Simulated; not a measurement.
BN (model structure, from the rocksalt type, Fm-3m, No. 225), treated with PBE0 form with 10 % exact exchange (plane waves, PAW).

Settings: plane-wave cutoff 460 eV, 12×12×12 k mesh, Fermi–Dirac smearing 0.01 eV, scalar-relativistic PAW data made under PBE.

Cell (relaxed with PBEsol):

```cif
data_B4N4
_chemical_formula_sum 'N4 B4'
_space_group_name_H-M_alt 'Fm-3m'
_space_group_IT_number 225
_space_group_name_Hall '-F 4 2 3'
_cell_length_a 3.48259
_cell_length_b 3.48259
_cell_length_c 3.48259
_cell_angle_alpha 90.000
_cell_angle_beta 90.000
_cell_angle_gamma 90.000
loop_
_atom_site_label
_atom_site_type_symbol
_atom_site_symmetry_multiplicity
_atom_site_Wyckoff_symbol
_atom_site_fract_x
_atom_site_fract_y
_atom_site_fract_z
_atom_site_occupancy
N1 N 4 a 0.00000 0.00000 0.00000 1
B1 B 4 b 0.50000 0.50000 0.50000 1
```
(The calculation used a cell of 2 atoms; values per cell refer to that cell.)

### Question
What does this level give for the band gap, smallest direct gap on the k points sampled and Γ–Γ gap?

### Answer

- band gap = 1.94 eV (on the SCF k mesh) (indirect)
- smallest direct gap on the k points sampled = 6.72 eV
- Γ–Γ gap = 11.30 eV

Note: the cell keeps the symmetry of its start, so it can be a saddle point; cell and atoms aren't relaxed at this level (pressure 2.0 GPa).

Static lattice: no zero-point or thermal effects.

The result took roughly 60 core-seconds.

A model structure was made by putting elements into a prototype or built by hand; it is no filed structure, need not be a known phase, and can be a saddle point held by its symmetry.

The program is an electronic-structure code.
